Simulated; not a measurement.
**Energy of WGe (space group No. 187) less that of WGe (space group No. 198), by level of theory**

Both crystals are hypothetical: WGe set in the WC structure type (No. 187) and in the FeSi structure type (No. 198). No measured value is used here.

### Question
Put these levels in order of the energy of WGe (space group No. 187) less that of WGe (space group No. 198) that they give for WGe, smallest first: PBE, PBE-D3(BJ), PBEsol.

### Answer
PBE (96 meV/atom), PBEsol (104 meV/atom), PBE-D3(BJ) (112 meV/atom)

Density-functional levels without +SOC have no spin–orbit coupling. Each level is taken at its own relaxed cell. The program's density-functional and Hartree–Fock values are scalar-relativistic unless marked +SOC, with PAW data made under PBE.
